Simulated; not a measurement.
## Magnetic orders in Yb

Base system: Yb in the fcc (Cu type) structure (space group Fm-3m, No. 225).

```
Yb
1.0
    0.00000     2.59899     2.59899
    2.59899     0.00000     2.59899
    2.59899     2.59899     0.00000
Yb
1
Direct
  0.00000   0.00000   0.00000
```

Each order is relaxed in cell and atoms; arrows give the starting signs on the magnetic atoms.

The values are results of r2SCAN, PAW, 500 eV (no spin-orbit coupling), earlier PAW set, not measurements.

Notes on the quantities. space group: of the atoms, moments ignored; energy relative to the base: σ→0; to 0.01 eV only: unlike meshes or grids.

```tsv
change	shortest interatomic distance	space group	energy relative to the base
base	367.6 pm	Fm-3m (No. 225)	0.00 eV/atom
non-magnetic	367.6 pm	Fm-3m (No. 225)	0.00 eV/atom
↑↓ start, q = (0, 0, 1/2), 2 atoms	367.6 pm	Fm-3m (No. 225)	0.00 eV/atom
↑↓ start, q = (0, 1/2, 1/2), 2 atoms	…	Im-3m (No. 229)	…
```

Complete the table.


- ↑↓ start, q = (0, 1/2, 1/2), 2 atoms, shortest interatomic distance: 352.5 pm
- ↑↓ start, q = (0, 1/2, 1/2), 2 atoms, energy relative to the base: -0.02 eV/atom

The state of the 4f shell was not checked for lower solutions. No phonon test of stability was made. Seeded moments were not kept for the base, ↑↓ start, q = (0, 0, 1/2), 2 atoms and ↑↓ start, q = (0, 1/2, 1/2), 2 atoms. The final runs are not spin-polarised. The lower energy of ↑↓ start, q = (0, 1/2, 1/2) therefore comes from the cell's relaxation from fcc to bcc, not from magnetic order.
